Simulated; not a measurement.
We consider WTe₂ (P-3m1, No. 164, 12 atoms in the cell, a slab of four layers with vacuum along c; start mp-1028586; a measured phase of this formula has another space group), described by LDA (plane waves, PAW).

Output (set-up and result lines):

```
Crystal: 12 atoms, lattice volume = 389.208 Å³
Basis set: ecut = 520 eV, 10543 PW (Γ), exchange–correlation on 54×54×576 points (8 copies of the dense FFT grid, shifted against one another)
Bands: 111, of which v1, the nominal top of the filled ones, is band 92 counted from 1 (91 counted from 0)
Symmetry: 12 space group operations
Space group: P-3m1 (ITA 164), of the structure as read, at distance tolerance 7.3e-5 Å
k-points: 19 of 144
Functional: x = slater, c = lda
SCF iter   1: F=—  HF=-95138.002840 eV  |F-HF|=—  |Δ(HF+E_count)|=         —  Δρ=5.69e-3  dr2=1.09e-1
SCF iter   2: F=—  HF=-95137.986831 eV  |F-HF|=—  |Δ(HF+E_count)|=   1.60e-2  Δρ=3.06e-3  dr2=3.06e-2
  ...
SCF iter  12: F=—  HF=-95137.985292 eV  |F-HF|=—  |Δ(HF+E_count)|=  2.62e-10  Δρ=3.30e-7  dr2=3.10e-9
SCF iter  13: F=-95137.985292 eV  HF=-95137.985292 eV  |F-HF|=2.04e-10  |Δ(HF+E_count)|=  2.33e-10  Δρ=9.97e-8  dr2=1.37e-10
SCF 1 converged in 13 iterations: F = -95137.985292 eV  dr2 = 1.37e-10
SCF converged after 13 iterations
Free energy (F): -95137.985292 eV
Internal energy: -95137.985292 eV  (E = F + TS)
E sigma→0 (E₀):  -95137.985292 eV
Fermi energy:    9.035535 eV
--- Stress (GPa, compression-positive) ---
        0.000797       0.000000      -0.000000
        0.000000       0.000797       0.000000
       -0.000000      -0.000000      -0.004933
  P = ⅓ Tr σ = -0.0011 GPa (-0.011 kbar)
```

Problem. Write an input file that could have produced this run (the log leaves some choices open).

Solution. Several could match; the one computed here: 
Input:
```yaml
crystal:
  lattice:
    - [3.4743556156, 0.0, 0.0]
    - [-1.7371778078, 3.0088802249, 0.0]
    - [0.0, 0.0, 37.2307781424]
  atoms:
    - { symbol: Te, position: [0.3333333333, 0.6666666667, 0.9556306452] }
    - { symbol: Te, position: [0.6666666667, 0.3333333333, 0.0443693548] }
    - { symbol: Te, position: [0.3333333333, 0.6666666667, 0.3266086599] }
    - { symbol: Te, position: [0.6666666667, 0.3333333333, 0.6733913401] }
    - { symbol: Te, position: [0.6666666667, 0.3333333333, 0.7702128294] }
    - { symbol: Te, position: [0.3333333333, 0.6666666667, 0.2297871706] }
    - { symbol: Te, position: [0.6666666667, 0.3333333333, 0.1412900691] }
    - { symbol: Te, position: [0.3333333333, 0.6666666667, 0.8587099309] }
    - { symbol: W, position: [0.3333333333, 0.6666666667, 0.7217288626] }
    - { symbol: W, position: [0.6666666667, 0.3333333333, 0.2782711374] }
    - { symbol: W, position: [0.3333333333, 0.6666666667, 0.092829361] }
    - { symbol: W, position: [0.6666666667, 0.3333333333, 0.907170639] }
basis:
  ecutwfc: 520
  ecutrho_ratio: 4
  xc_grid: 2
kpoints:
  mp_grid: { grid: [12, 12, 1] }
  band_path:
    path:
      - [0.0, 0.0, 0.0]
      - [0.05, 0.0, 0.0]
      - [0.1, 0.0, 0.0]
      - [0.15, 0.0, 0.0]
      - [0.2, 0.0, 0.0]
      - [0.25, 0.0, 0.0]
      - [0.3, 0.0, 0.0]
      - [0.35, 0.0, 0.0]
      - [0.4, 0.0, 0.0]
      - [0.45, 0.0, 0.0]
      - [0.5, 0.0, 0.0]
      - [0.466667, 0.066667, 0.0]
      - [0.433333, 0.133333, 0.0]
      - [0.4, 0.2, 0.0]
      - [0.366667, 0.266667, 0.0]
      - [0.333333, 0.333333, 0.0]
      - [0.305556, 0.305556, 0.0]
      - [0.277778, 0.277778, 0.0]
      - [0.25, 0.25, 0.0]
      - [0.222222, 0.222222, 0.0]
      - [0.194444, 0.194444, 0.0]
      - [0.166667, 0.166667, 0.0]
      - [0.138889, 0.138889, 0.0]
      - [0.111111, 0.111111, 0.0]
      - [0.083333, 0.083333, 0.0]
      - [0.055556, 0.055556, 0.0]
      - [0.027778, 0.027778, 0.0]
      - [0.0, 0.0, 0.5]
      - [0.05, 0.0, 0.5]
      - [0.1, 0.0, 0.5]
      - [0.15, 0.0, 0.5]
      - [0.2, 0.0, 0.5]
      - [0.25, 0.0, 0.5]
      - [0.3, 0.0, 0.5]
      - [0.35, 0.0, 0.5]
      - [0.4, 0.0, 0.5]
      - [0.45, 0.0, 0.5]
      - [0.5, 0.0, 0.5]
      - [0.466667, 0.066667, 0.5]
      - [0.433333, 0.133333, 0.5]
      - [0.4, 0.2, 0.5]
      - [0.366667, 0.266667, 0.5]
      - [0.333333, 0.333333, 0.5]
      - [0.305556, 0.305556, 0.5]
      - [0.277778, 0.277778, 0.5]
      - [0.25, 0.25, 0.5]
      - [0.222222, 0.222222, 0.5]
      - [0.194444, 0.194444, 0.5]
      - [0.166667, 0.166667, 0.5]
      - [0.138889, 0.138889, 0.5]
      - [0.111111, 0.111111, 0.5]
      - [0.083333, 0.083333, 0.5]
      - [0.055556, 0.055556, 0.5]
      - [0.027778, 0.027778, 0.5]
    npoints: 1
hamiltonian:
  xc: lda
  dispersion: none
  pseudopotentials: { kind: paw }
scf:
  occupations: { method: fermi_dirac, width: 0.01 }
  convergence: { dr2_threshold: 0.0000000012 }
output:
  forces: true
  stress: true
  eigenvalues: true
  write_bands: true
```

The PAW data were made under PBE.

Note: the cell is a four-layer slab with vacuum between its periodic images, not bulk WTe₂, so one k-point along c is enough and the printed stress is averaged over the vacuum too.

The result took about 2.4 core-minutes (a rough figure).

A start named mp-… is a Materials Project structure, which need not be a measured phase.

The program is an electronic-structure code.
